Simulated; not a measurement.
**How well does each level of theory give the formation enthalpy of A15 Cr3Si?**

Reference value: -0.282 ± 0.01 eV/atom (measured, 298 K, copied from a table, unchecked, not corrected to a static lattice; as tabulated in Wang et al. (2021), doi:10.1038/s41598-021-94550-5).

At every level Cr3Si was run without spin polarisation, and the reference elements are antiferromagnetic bcc Cr and diamond Si.

```
level (code)     value (eV/atom)
---------------  ---------------
PBE              -0.339
r²SCAN           -0.155
HSE06             0.439
PBE0                  …
```

Q: What belongs in the gaps?

A: 
- PBE0, value (eV/atom): 0.449

Differences against the reference: PBE -0.057 eV/atom, r²SCAN +0.127 eV/atom, HSE06 +0.721 eV/atom, PBE0 +0.731 eV/atom.

Nearest, and too close to rank with a margin of 0.050 eV/atom (twice that across the reference) picked here for doubts on the reference and the settings, and for temperature and zero-point motion: PBE (-0.057 eV/atom), r²SCAN (+0.127 eV/atom). Farthest off: HSE06 (+0.721 eV/atom), PBE0 (+0.731 eV/atom). Of these only PBE lands within 0.1 eV/atom.

The measured value isn't corrected to a static lattice, so vibrations enter the comparison.  No level tried a magnetic state of Cr3Si. Under HSE06 and PBE0 the Cr reference carries moments of about 3 μB, so their large positive values set a nonmagnetic compound against a strongly magnetic element, and a magnetic state of Cr3Si could lower them. HSE06, PBE0: an element that serves as reference relaxed to a cell well above its measured volume. Each level is taken at its own relaxed cell. Cutoffs and k meshes differ between the levels. The program's density-functional and Hartree–Fock values are scalar-relativistic unless marked +SOC, with PAW data made under PBE.

Differences are worked out from the printed values.
